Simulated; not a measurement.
**Lattice thermal conductivity of GaAs (zinc blende, F-43m)**

Method: the linearised phonon Boltzmann equation (three-phonon plus isotope scattering); PBEsol density-functional theory (plane waves, PAW); third-order constants from a 54-atom supercell out to 5.1 Å, harmonic mesh 6×6×6, k mesh 6×6×6, scattering mesh 15×15×15. Dynamical quadrupoles are not included, which affects long acoustic waves in this non-centrosymmetric crystal. The cell is strained isotropically by -2 % in length.

```json
[
 {"T (K)": "100", "κ (W/m/K)": "200", "κ, relaxation time": "190", "coherences (mean)": "0.0065"},
 {"T (K)": "150", "κ (W/m/K)": "110", "κ, relaxation time": "110", "coherences (mean)": "0.014"},
 {"T (K)": "200", "κ (W/m/K)": "76", "κ, relaxation time": "73", "coherences (mean)": "0.020"},
 {"T (K)": "250", "κ (W/m/K)": "59", "κ, relaxation time": "57", "coherences (mean)": "0.026"},
 {"T (K)": "300", "κ (W/m/K)": "49", "κ, relaxation time": "46", "coherences (mean)": "0.031"},
 {"T (K)": "400", "κ (W/m/K)": "36", "κ, relaxation time": "34", "coherences (mean)": "0.041"},
 {"T (K)": "500", "κ (W/m/K)": "29", "κ, relaxation time": "27", "coherences (mean)": "0.050"},
 {"T (K)": "600", "κ (W/m/K)": "24", "κ, relaxation time": "23", "coherences (mean)": "0.058"},
 {"T (K)": "800", "κ (W/m/K)": "18", "κ, relaxation time": "17", "coherences (mean)": "0.072"},
 {"T (K)": "1000", "κ (W/m/K)": "14", "κ, relaxation time": "14", "coherences (mean)": "0.085"}
]
```

```
Property                                                   Result
--------------------------------------------------------  -------
mean free path below which half of κ is carried at 300 K   260 nm
highest phonon frequency                                  9.0 THz
exponent n of κ ∝ T⁻ⁿ above 300 K                            1.01
```

Four-phonon, boundary and defect scattering are left out; adding them would lower the computed value.

The crystal is held in this phase throughout; melting and phase transitions are not modelled.

The program is a quantum-chemistry and plane-wave code.
